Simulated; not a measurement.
Relaxation of the outer planes of the (211) surface of tetragonal indium in its 1x1 cell, outermost plane spacing 1.43 Å in the ideal cut.

Level of theory: PBE (plane waves to 420 eV, PAW).

Model: 8-atom slab, 10.0 Å thick at the start (thin: even the middle spacings stay far from the bulk's after relaxation, so the changes are this slab's own, not those of a thick crystal's surface), 11x7x1 mesh, Fermi-Dirac 0.1 eV, dipole correction, all atoms relaxed; held to the start's symmetry, so lower structures may exist; no spin, no spin-orbit, no U.

```json
[
 {"plane": "1", "atoms": "In", "bulk spacing to the next (Å)": "1.426", "relaxed spacing (Å)": "___", "change (%)": "___", "rumpling (Å)": "0.00"},
 {"plane": "2", "atoms": "In", "bulk spacing to the next (Å)": "1.426", "relaxed spacing (Å)": "1.773", "change (%)": "24.3", "rumpling (Å)": "0.00"}
]
```

### Question
What belongs in the gaps?

### Answer

- 1, relaxed spacing (Å): 1.024
- 1, change (%): -28.2
